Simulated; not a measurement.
For HfO2 (model structure, started from the CdI2 type, P-3m1, No. 164, 3 atoms in the cell), PBEsol (plane waves, PAW) gives:

```
Property                    Value
-------------------  ------------
lattice constant a        3.219 Å
lattice parameter c       5.241 Å
cohesive energy      7.91 eV/atom
band gap                  4.73 eV
```

Q: What does r²SCAN+rVV10 (plane waves, PAW) give for the same quantities?

A: 
- lattice constant a: 3.227 Å (grows by 0.2 %)
- lattice parameter c: 4.556 Å (decreases by 13 %)
- cohesive energy: 7.67 eV/atom (falls by 0.24 eV/atom)
- band gap: 4.92 eV (increases by 0.19 eV)

Changes are worked out from the printed values.

Cohesive energies are taken against free atoms, with Hf set to a moment of 4 μB. The real Hf atom's ground state is a triplet with two unpaired electrons, so the cohesive energies hold for this choice of reference and can be too high.

Unless a cell is named, each level is at its own relaxed cell (PBEsol 15.68, r²SCAN+rVV10 13.69 Å³/atom).

Levels without +SOC leave out spin–orbit coupling, which shifts energies and cells of such heavy elements.

Levels without +SOC have no spin–orbit coupling; where heavier elements are present it shifts gaps, mostly down, and can invert bands. Density-functional gaps are differences of (generalised) Kohn–Sham levels.

The program's density-functional and Hartree–Fock values are scalar-relativistic unless marked +SOC, with PAW data made under PBE.

A model structure was made by putting elements into a prototype or built by hand; it is no filed structure, need not be a known phase, and can be a saddle point held by its symmetry.
